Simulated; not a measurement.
# Mg2Sn: isotropic strain −0.86 %

Start from Mg₂Sn (space group Fm-3m, No. 225; a = 6.818 Å; relaxed with 0.1 eV smearing).

One thing is altered: an isotropic linear strain of −0.86 %, atoms relaxed at fixed cell.

Method: PBE, PAW, 420 eV (no spin-orbit coupling). Γ-centred 15×15×15 mesh, Fermi–Dirac width 0.1 eV.

```json
[
 {"quantity": "volume per atom", "base": "26.41 Å³", "changed": "25.73 Å³", "shift": "-0.68 Å³"},
 {"quantity": "space group", "base": "Fm-3m (No. 225)", "changed": "Fm-3m (No. 225)", "shift": "–"},
 {"quantity": "shortest interatomic distance", "base": "2.952 Å", "changed": "2.927 Å", "shift": "-0.025 Å"},
 {"quantity": "energy relative to the base (free energy F)", "base": "0 meV/atom", "changed": "+2.3 meV/atom", "shift": "+2.3 meV/atom"},
 {"quantity": "pressure", "base": "0.0 GPa", "changed": "1.1 GPa", "shift": "+1.1 GPa"},
 {"quantity": "band gap", "base": "zero", "changed": "zero", "shift": "–"}
]
```

Final structure:

```yaml
crystal:
  lattice:
    - [0.00000, 3.37948, 3.37948]
    - [3.37948, 0.00000, 3.37948]
    - [3.37948, 3.37948, 0.00000]
  atoms:
    - { symbol: Sn, position: [0.00000, 0.00000, 0.00000] }
    - { symbol: Mg, position: [0.25000, 0.25000, 0.25000] }
    - { symbol: Mg, position: [0.75000, 0.75000, 0.75000] }
```

Whether these cells are dynamically stable was not tested.
